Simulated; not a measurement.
The reference is CsCl in the CsCl type structure (space group Pm-3m, No. 221; a = 4.205 Å). Axes: x, y, z lie along the cube axes.

The values are results of an electronic-structure code, PBE, PAW, cutoff 420 eV, no SOC, not measurements.

Strains are applied to the cell and any free atomic positions relax.

One change was made to it. Results:

The energy grows by 4.8 meV/atom; the valley order (the lowest conduction-band minima on the path, energy above the VBM, named in the base's zone) goes from Γ 5.01 eV; M along ⟨110⟩ 5.89 eV to Γ 4.83 eV; M along [110] 5.76 eV; M along [101] 5.76 eV; M along [011] 5.77 eV.

Name the change that was made.
(A) uniaxial strain ε_yy = −2.64 %
(B) strain tensor (xx, yy, zz, yz, xz, xy) = (+0.24, +3.12, +0.24, −0.87, −1.16, +2.58) %
(C) uniaxial strain ε_xx = +1.90 %
(D) tensor shear ε_xy = −3.05 %

B, strain tensor (xx, yy, zz, yz, xz, xy) = (+0.24, +3.12, +0.24, −0.87, −1.16, +2.58) %. For comparison, the valley order in the other runs: uniaxial strain ε_xx = +1.90 % gives Γ 4.91 eV; M along [101] 5.83 eV; M along [011] 5.85 eV; tensor shear ε_xy = −3.05 % gives Γ 5.00 eV; M along [110] 5.82 eV; M along [011] 5.86 eV; uniaxial strain ε_yy = −2.64 % gives Γ 5.06 eV; M along [101] 5.81 eV; M along [011] 5.88 eV.

The levels and masses belong to the bands next to the band gap. Stability against distortions was not tested.
